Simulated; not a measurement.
Response to strain in PbSe

Take PbSe in the rock salt structure (space group Fm-3m, No. 225) as the base.

```
CELL_PARAMETERS angstrom
      0.00000     3.10889     3.10889
      3.10889     0.00000     3.10889
      3.10889     3.10889     0.00000
ATOMIC_POSITIONS crystal
  Pb 0.00000 0.00000 0.00000
  Se 0.50000 0.50000 0.50000
```

Cartesian axes are those of the cell as printed.

Strains are applied to the cell and any free atomic positions relax; under biaxial strain the out-of-plane vector relaxes too.

Level of theory: PBE, PAW, cutoff 420 eV, no spin-orbit coupling.

| case | shortest interatomic distance | out-of-plane strain |
|---|---|---|
| base | 3.109 Å | – |
| biaxial strain −2.50 %, plane normal [111], relaxed out of plane | 3.084 Å | – |
| biaxial strain −2.08 %, plane normal [111], relaxed out of plane | (withheld) | (withheld) |
| biaxial strain −1.67 %, plane normal [111], relaxed out of plane | 3.092 Å | +1.67 % |
| biaxial strain −0.83 %, plane normal [111], relaxed out of plane | 3.100 Å | +0.82 % |
| biaxial strain −0.42 %, plane normal [111], relaxed out of plane | 3.104 Å | +0.41 % |
| biaxial strain +0.42 %, plane normal [111], relaxed out of plane | 3.113 Å | -0.44 % |
| biaxial strain +0.83 %, plane normal [111], relaxed out of plane | 3.117 Å | -0.86 % |
| biaxial strain +1.25 %, plane normal [111], relaxed out of plane | 3.122 Å | -1.27 % |
| biaxial strain +2.08 %, plane normal [111], relaxed out of plane | 3.131 Å | -2.12 % |

Complete the table.


- biaxial strain −2.08 %, plane normal [111], relaxed out of plane, shortest interatomic distance: 3.088 Å
- biaxial strain −2.08 %, plane normal [111], relaxed out of plane, out-of-plane strain: +2.09 %

Stability against distortions was not tested. The final runs are not spin-polarised.
